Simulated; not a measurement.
# A computed series for Lu: response to strain

Base system: Lu in the hcp (Mg type) structure (space group P6_3/mmc, No. 194; relaxed with 0.1 eV smearing).

```
Lu
1.0
    3.44317     0.00000     0.00000
   -1.72159     2.98188     0.00000
    0.00000     0.00000     5.36685
Lu
2
Direct
  0.66667   0.33333   0.75000
  0.33333   0.66667   0.25000
```

Cartesian axes are those of the cell as printed.

Strains are applied to the cell and any free atomic positions relax; under biaxial strain the out-of-plane vector relaxes too.

The values are results of PBEsol (PAW; 420 eV plane waves; no SOC), not measurements.

| biaxial strain, plane normal [001], relaxed out of plane (%) | out-of-plane strain (%) |
|---|---|
| -3 | 1.60 |
| -2.5 | ? |
| -2 | 1.02 |
| -1.5 | 0.75 |
| -1 | 0.50 |
| -0.5 | 0.25 |
| 0 | 0.00 |

### Question
Fit ε⊥ = −νε + γε² (strains in %) to the rows shown and predict the withheld row.

### Answer
Least squares on the printed values gives ν = 0.47 (the biaxial Poisson response) and γ = 0.019 (largest residual 0.01 %); this predicts 1.31 %, and the run gives 1.30 %, in agreement.

Stability against distortions was not tested.
